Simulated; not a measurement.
Step 1 of the relaxation of Li interstitial in 4H silicon carbide, charge +1: positions (Å) and forces (eV/Å). Computed with PBE, PAW (plane waves to 420 eV). 2×2×2 shifted k-points, no spin polarisation. The relaxation began from host sites, with small random moves. Other starts of this defect can end lower.

```
97
Lattice="9.2823 0.0000 0.0000 0.0000 10.7182 0.0000 0.0000 0.0000 10.1293" Properties=species:S:1:pos:R:3:forces:R:3 pbc="T T T"
Si     0.0505     0.0117     5.0329   -0.3880   -2.7913   -1.1601
Si    -0.0005    -0.0089    10.1268   -0.6604    0.1156    0.0508
Si    -0.0097     1.7571     2.4799    0.1208    0.7681    0.3147
Si    -0.0137     3.5915     7.5407    0.5508    1.7840    2.9134
Si     1.5391     0.9506     7.5806    1.5202   -2.6226    2.2521
Si     1.6002     2.6751     5.0906    0.3773    1.1496   -1.8115
Si     1.5524     2.6868    10.1269   -0.2224   -0.0646   -0.0668
Si     1.5484     4.4674     2.5226   -0.1205    0.0528    0.3723
C     -0.0044     0.0019     1.9048   -0.0502   -0.3240   -0.5325
C      0.0538    -0.0212     6.9458   -1.4278    1.0811   -0.0541
C      0.0091     1.7506     4.3887    0.3026    1.1642    1.2829
C      0.0259     3.6151     9.4670   -0.6637   -1.0524    0.1318
C      1.4934     0.8750     9.5204    1.1167    0.7516   -0.7089
C      1.5445     2.6753     1.9047   -0.0855    0.0045   -0.0607
C      1.5437     2.6903     7.0208   -0.2542   -0.1838   -1.7114
C      1.5142     4.5024     4.4706    1.1635   -1.2164   -0.6988
Si     0.0417     5.4004     5.0506   -1.6018   -0.5925    0.5067
Si    -0.0027     5.3640    10.1207    0.1631    0.2874    0.1311
Si     0.0069     7.1397     2.5321   -0.1213    0.2151    0.0048
Si    -0.0435     8.9351     7.6373    1.1749   -0.5439   -0.7717
Si     1.5402     6.2581     7.5962    0.3823   -0.0742    0.3383
Si     1.5459     8.0454     5.0572    0.2440   -0.3063    0.3651
Si     1.5479     8.0435    10.1353    0.2306   -0.1466   -0.0257
Si     1.5388     9.8257     2.5350    0.3480   -0.1844   -0.1878
C      0.0010     5.3663     1.9025   -0.0231   -0.3419   -0.0957
C      0.0412     5.3176     6.9751   -0.9722    1.2781   -0.8869
C     -0.0024     7.1498     4.4436    0.1944    0.2328   -0.1936
C      0.0074     8.9358     9.5041   -0.3498    0.0690    0.2198
C      1.5468     6.2606     9.5041   -0.0435    0.0792    0.0044
C      1.5480     8.0436     1.9047   -0.0559   -0.0479   -0.1075
C      1.5454     8.0365     6.9704   -0.5179    0.1295   -0.0946
C      1.5976     9.7965     4.4209   -0.3377    1.0436    0.1687
Si     3.1505     0.0123     5.0467   -1.1527   -0.2523    0.3719
Si     3.0924     0.0024    10.1193   -0.2014   -0.0933    0.1724
Si     3.0920     1.7795     2.5260    0.2186    0.1943   -0.3437
Si     3.1199     3.5290     7.5640   -0.2139    1.7824    1.3241
Si     4.6494     0.8908     7.5985   -0.7505   -0.5114    0.0725
Si     4.6422     2.6744     5.0704    0.8493    0.5664   -0.5443
Si     4.6413     2.6885    10.1286   -0.0710   -0.2389   -0.0188
Si     4.6337     4.4619     2.5345    0.3009    0.1145   -0.1095
C      3.0916    -0.0046     1.9046   -0.0162    0.0905   -0.1220
C      3.0387    -0.0231     6.9632    1.0772    1.1145   -0.2409
C      3.1413     1.8209     4.4227   -0.8074   -0.6908    0.4173
C      3.0930     3.5804     9.4960    0.1470   -0.3772   -0.3103
C      4.6397     0.8860     9.4954    0.0461    0.2950   -0.0198
C      4.6407     2.6829     1.8889   -0.0015   -0.1612    0.3032
C      4.6488     2.6841     6.9630   -0.0936   -0.7559   -0.4678
C      4.6435     4.4743     4.4339   -0.1412   -0.3932    0.2451
Si     3.0972     5.3669     5.0665    0.0298    0.1335    0.0534
Si     3.0885     5.3661    10.1289   -0.0082   -0.0322   -0.0529
Si     3.1005     7.1518     2.5318   -0.1218   -0.1634    0.0436
Si     3.0882     8.9264     7.6001   -0.0985   -0.1757    0.1480
Si     4.6361     6.2448     7.5962   -0.0150    0.3092    0.0982
Si     4.6352     8.0344     5.0684    0.2099   -0.0973   -0.0601
Si     4.6408     8.0297    10.1276   -0.0369    0.1121   -0.0115
Si     4.6390     9.8175     2.5358    0.1024    0.0439   -0.2808
C      3.0986     5.3535     1.9027   -0.1388    0.1376   -0.0649
C      3.0909     5.3620     6.9698    0.0832   -0.5654   -0.2168
C      3.1021     7.1494     4.4373   -0.2225   -0.0503   -0.0325
C      3.0983     8.9334     9.5085   -0.0620   -0.0092   -0.1059
C      4.6388     6.2438     9.4989    0.0477    0.1320    0.0091
C      4.6412     8.0299     1.8952    0.0971    0.1598    0.0611
C      4.6470     8.0440     6.9575   -0.1422   -0.0675    0.1652
C      4.6427     9.8243     4.4449    0.0637   -0.3082   -0.4299
Si     6.1312     0.0140     5.0507    1.7022   -1.2329   -0.4680
Si     6.1956    -0.0050    10.1267   -0.4069    0.1335    0.0756
Si     6.1902     1.7877     2.5400   -0.1558   -0.1054   -0.2662
Si     6.1334     3.5914     7.5801    1.1688    0.3876    0.8164
Si     7.6764     0.8835     7.5896   -0.1750   -0.8402    0.5266
Si     7.7268     2.6752     5.1224   -1.7455    1.1013   -4.0637
Si     7.7340     2.6826    10.1361    0.2708    0.4329   -0.4821
Si     7.7353     4.4595     2.5376   -0.0470    0.2749   -0.2398
C      6.1909     0.0078     1.8937   -0.0276   -0.1210    0.0213
C      6.1636    -0.0137     6.9088    0.2700    0.3535    0.8347
C      6.1980     1.7274     4.4414   -0.1506    1.6807    0.2196
C      6.1868     3.5760     9.5090    0.0575   -0.0736   -0.5565
C      7.7072     0.9159     9.4527    0.4633   -0.4116    0.7094
C      7.7278     2.6833     1.9007    0.2104   -0.2640   -0.0611
C      7.7767     2.7005     6.9239   -1.5631   -0.4653    1.3914
C      7.6786     4.4681     4.4162    1.5779   -0.4811    0.7581
Si     6.1943     5.3570     5.0569   -0.5388    0.3690    0.0289
Si     6.1841     5.3623    10.1352    0.1753    0.1194   -0.0679
Si     6.1843     7.1377     2.5336    0.2156    0.1008   -0.0739
Si     6.1931     8.9348     7.5891   -0.3829   -0.3198    0.2298
Si     7.7301     6.2515     7.5886    0.4667   -0.2915    0.3345
Si     7.7432     8.0395     5.0673   -0.2600    0.2962   -0.5048
Si     7.7415     8.0418    10.1334   -0.2112   -0.2016    0.0224
Si     7.7364     9.8226     2.5228   -0.1138   -0.1368   -0.1038
C      6.1970     5.3582     1.8986   -0.2307   -0.1462   -0.0275
C      6.1912     5.3676     6.9620   -0.0964   -0.2631   -0.2345
C      6.1831     7.1396     4.4315    0.1597    0.2476    0.2254
C      6.1829     8.9377     9.5051    0.2860   -0.0891   -0.2512
C      7.7426     6.2517     9.4956   -0.2673    0.1588   -0.0414
C      7.7434     8.0351     1.8981   -0.1270    0.0041   -0.0444
C      7.7277     8.0342     6.9597    0.1016    0.2364    0.0421
C      7.7711     9.8271     4.3880   -0.5685    0.1753    1.2945
Li    -0.0567     1.7909     6.3103    0.9719   -0.5843    0.0147
```

The cell's energy here lies 2.04 eV above the relaxed end, reached after 4 steps.
